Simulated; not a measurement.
monolayer 1H WSe2 under biaxial strain, atoms relaxed at each strain; no spin-orbit coupling. Depth of the conduction edge below the vacuum level, read on the runs' k-meshes; the valley that forms the edge may change with strain.

Computed with PBE (plane waves to 420 eV, PAW).

```csv
run,strain (%),conduction edge below vacuum (eV)
-4 %,-4,3.48
-2 %,-2,?
+0 %,0,3.54
+2 %,2,3.87
+4 %,4,4.16
+6 %,6,4.41
```

Task: Fit a straight line y = a·x + b by least squares to the 5 complete rows (x: strain (%); y: conduction edge below vacuum (eV)).

Result: the means are x̄ = 1.60 and ȳ = 3.8920; Σ(x − x̄)² = 59.200 and Σ(x − x̄)(y − ȳ) = 5.7840, so a = 0.098 and b = ȳ − a·x̄ = 3.736. The largest residual is 0.196. The line's slope, -0.098 eV for the edge on the absolute scale per 1 % of biaxial strain, is only an average over this range: the rows bend, with little change between -4 % and 0 and a much steeper fall of the edge under tension.

Task: What does the line predict for the withheld row, -2 %, and what did the calculation give?

Result: the line gives 3.54; the calculation gave 3.43, a miss of -0.11. This is far more than rounding: the data bend between compression and tension, so one straight line doesn't describe both.
